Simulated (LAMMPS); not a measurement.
Symmetric tilt boundaries about [111] in Ni (fcc) at 0 K, each the lowest of many starting structures.

Level of theory: classical force field (static), pair style eam, the elements' _smf7.eam files (smf7) (LAMMPS).

| rotation (°) | energy | Σ | excess volume | plane |
|---|---|---|---|---|
| 21.8 | 1.21 J/m² | 21 | 0.27 Å | (4-51) |
| 27.8 | 1.39 J/m² | 13 | 0.32 Å | (52-7) |
| 32.2 | 1.40 J/m² | 39 | 0.32 Å | (5-72) |
| 38.2 | 1.35 J/m² | 7 | 0.17 Å | (41-5) |
| 46.8 | 1.31 J/m² | 19 | 0.15 Å | (71-8) |
| 50.6 | 1.35 J/m² | 37 | 0.23 Å | (10 1 -11) |
